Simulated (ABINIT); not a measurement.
Worked example: self-consistent single point of CaF2 (I4mm, 3 atoms in the cell) in ABINIT.

Method: PBE, norm-conserving pseudopotentials (PseudoDojo nc-sr-05 PBE standard) (plane waves; ABINIT).

The change in words: 1 x 1 x 1 supercell, one Ca atom moved by 0.02 angstrom along z. Reference geometry:
```
CaF2
1.0
    0.00000     2.74365     2.74365
    2.74365     0.00000     2.74365
    2.74365     2.74365     0.00000
Ca F
1 2
Cartesian
  0.00000   0.00000   0.00000
  1.37183   1.37183   1.37183
  4.11547   4.11547   4.11547
```

Reference input (self-consistent single point, DFT, PBE, plane waves, norm-conserving pseudopotentials (PseudoDojo nc-sr-05 PBE standard)): pseudos = [Ca.upf, F.upf]; ecut = 42 Ha; ixc = 11; occopt = 3; tsmear = 0.00073499 Ha; ngkpt = 5 5 5; nshiftk = 1; shiftk = 0 0 0; potentials = PseudoDojo nc-sr-05 PBE standard; nband = 17; kptopt = 1; nstep = 60. This run's input differs from it in these lines:

```diff
@@ -7,3 +7,3 @@
          5.1847470818    0.0000000000    5.1847470818
-         5.1847470818    5.1847470818    0.0000000000
+         5.1847470818    5.1847470818   -0.0000000000
 natom 3
@@ -13,3 +13,3 @@
 xcart
-         0.0000000000    0.0000000000    0.0000000000
+         2.7436500000    2.7436500000    0.0200012085
          1.3718250000    1.3718250000    1.3718250000
```

Output, abridged:

```
--- !BeginCycle
solver: {iscf: 7, nstep: 60, nline: 4, wfoptalg: 0, }
tolerances: {tolvrs: 1.00E-10, }
...

     iter   Etot(hartree)      deltaE(h)  residm     vres2
 ETOT  1  -88.149230967739    -8.815E+01 1.024E-01 4.048E+02
 ETOT  2  -88.168374833869    -1.914E-02 2.921E-02 4.750E+02
 ETOT  3  -88.284343091191    -1.160E-01 7.277E-03 7.614E+00
 ETOT  4  -88.285693910591    -1.351E-03 2.394E-02 1.419E-01
 ETOT  5  -88.285702970281    -9.060E-06 6.100E-03 1.738E-02
   [... 2 lines left out ...]
 ETOT  8  -88.285703837642    -7.529E-09 3.553E-04 7.041E-07
 ETOT  9  -88.285703837756    -1.138E-10 1.893E-04 1.292E-08
 ETOT 10  -88.285703837758    -2.075E-12 2.441E-04 7.413E-10
 ETOT 11  -88.285703837759    -9.095E-13 2.656E-04 4.357E-11
 At SCF step   11       vres2   =  4.36E-11 < tolvrs=  1.00E-10 =>converged.

 Cartesian components of stress tensor (hartree/bohr^3)
  sigma(1 1)= -2.55157442E-05  sigma(3 2)=  0.00000000E+00
  sigma(2 2)= -2.55157442E-05  sigma(3 1)=  0.00000000E+00
  sigma(3 3)= -2.52779697E-05  sigma(2 1)=  0.00000000E+00

 ----iterations are completed or convergence reached----

 reduced coordinates (array xred) for    3 atoms
       0.003645000016      0.003645000016      0.996355004361
       0.250000002188      0.250000002188      0.250000002188
       0.750000002188      0.750000002188      0.750000002188
 cartesian forces (eV/Angstrom) at end:
    1      0.00000000000000    -0.00000000000000    -0.07951989150973
    2      0.00000000000000    -0.00000000000000     0.03975994575487
   [... lines left out ...]
 Fermi (or HOMO) energy (eV) =   6.84955   Average Vxc (eV)=  -9.62497
   [... lines left out ...]
total_energy        : -8.82857038377592E+01
total_energy_eV     : -2.40237617647954E+03
band_energy         : -8.80196421242037E+00
...

-Cartesian components of stress tensor (GPa)         [Pressure=  7.4837E-01 GPa]
- sigma(1 1)= -7.50698987E-01  sigma(3 2)=  0.00000000E+00
- sigma(2 2)= -7.50698987E-01  sigma(3 1)=  0.00000000E+00
- sigma(3 3)= -7.43703421E-01  sigma(2 1)=  0.00000000E+00

 Calculation completed.
```

The run converged in 11 iterations. Against the reference run the free energy is nearly the same (within 1 meV/atom), the pressure moves little (0.73 to 0.75 GPa), the largest force goes from 0.000 to 0.080 eV/Å and the gap on the mesh hardly changes (7.308 to 7.307 eV).

The starting cell has typed, rounded lattice constants, without a prior relaxation at this level. Its lattice was rescaled by up to half a per cent. For this run, on top of that: 1 x 1 x 1 supercell, one Ca atom moved by 0.02 angstrom along z.

Cost on one core of a shared machine: roughly 50 s.
